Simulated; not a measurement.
Take SiC in the wurtzite structure (space group P6_3mc, No. 186; a = 3.092 Å, c = 5.074 Å) as the base. Axes: x lies along a and z along c of the hexagonal cell.

(Cell as relaxed with PBE.)

Levels (PAW, earlier PAW set): PBE (420 eV, spin-orbit coupling left out); r2SCAN (500 eV, no spin-orbit coupling).

Each level relaxes its own structure.

```
base                      PBE    r2SCAN
-------------------  --------  --------
volume per atom      10.50 Å³  10.34 Å³
lattice parameter a   3.092 Å   3.075 Å
band gap              2.31 eV   2.65 eV
```

One thing is altered: a free-standing slab of 4 layers (16 atoms, 4 a layer) is cut normal to the y axis, with 15 Å of vacuum and the in-plane cell held at bulk.

```csv
quantity,PBE,r2SCAN
band gap,1.40 eV,1.67 eV
gap character,"indirect, k = (0.091, 0, 0) in the run's primitive reciprocal basis → X–U (80 % along)","indirect, k = (0.091, 0, 0) in the run's primitive reciprocal basis → X–U (80 % along)"
shortest interatomic distance,1.737 Å,1.726 Å
excess energy per area of both faces (slab less bulk energy over the cell's area: twice a surface energy),4.68 J/m²,5.20 J/m²
```

PBE's band gap lies 0.27 eV below r2SCAN's; PBE's shortest interatomic distance lies 0.011 Å above r2SCAN's (0.6 %); PBE's excess energy per area of both faces lies 0.52 J/m² below r2SCAN's; the two agree on the gap character. Neither level is exact; r2SCAN is the comparison here, not a measurement.

Slab and bulk use different k-meshes, which limits the precision of the excess energy. Whether these cells are dynamically stable was not tested. Labels are those of the standard path for the cell's own space group.
